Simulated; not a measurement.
Take MgO in the rock salt structure (space group Fm-3m, No. 225; a = 4.214 Å) as the base.

Method: PBEsol (PAW, spin-orbit coupling left out).

Its conduction minimum is a single valley at Γ with mass 0.34 mₑ.

One thing is altered: 0.131 electrons added to each cell, a density of 7.0×10^21 cm⁻³, with a uniform compensating background at fixed cell and a 300 K Fermi–Dirac width.

Where would a parabolic band put the Fermi level, and where does the calculation put it?

k_F = (3π²n)^(1/3) = 0.592 Å⁻¹, so ħ²k_F²/2m = 3.9 eV above the band edge at zero temperature. The calculation gives 2.35 eV (to 0.05 eV): the band is strongly non-parabolic, rising more slowly than a parabola away from Γ. The valleys at L and X lie higher still and stay empty.

Charged cell with a jellium background: band edges are those of the host's band count, and energies are not comparable with the neutral cell. Effective masses come from finite differences of ±0.01 Å⁻¹. Each relaxation kept the symmetry of its starting cell; stability was not tested.
